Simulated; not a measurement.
Input:

```xyz
4
Lattice="2.5215 0.0000 0.0000 -1.2607 2.1706 0.0000 0.0000 0.0000 6.6147" Properties=species:S:1:pos:R:3 pbc="T T T"
B      1.2607     0.7195     4.9610
B      0.0000     1.4511     1.6537
N      0.0000     1.4413     4.9610
N      1.2607     0.7293     1.6537
```

No spin polarisation.

Level of theory: Kohn–Sham DFT with the PBE-D3(BJ) functional, run with PAW and 420 eV plane waves, no spin-orbit coupling. Γ-centred 15×15×5 mesh, Fermi–Dirac width 0.05 eV.

Problem. Predict the smallest direct gap.

Solution. 4.61 eV.

Problem. Predict the band gap.

Solution. 4.21 eV.

Problem. What is the computed pressure (mean of the normal stresses, compression positive)?

Solution. -2.12 GPa.

Problem. What gap character does the calculation give?

Solution. Indirect, k = (0.267, 1/3, 0) in the run's primitive reciprocal basis → S.

The cells carry an imposed strain or load. No phonon test of stability was made. The cell was made from BN (space group P6_3/mmc, No. 194; layered, stacked along the Cartesian z axis) by this change: uniaxial strain ε_xx = +0.60 %.
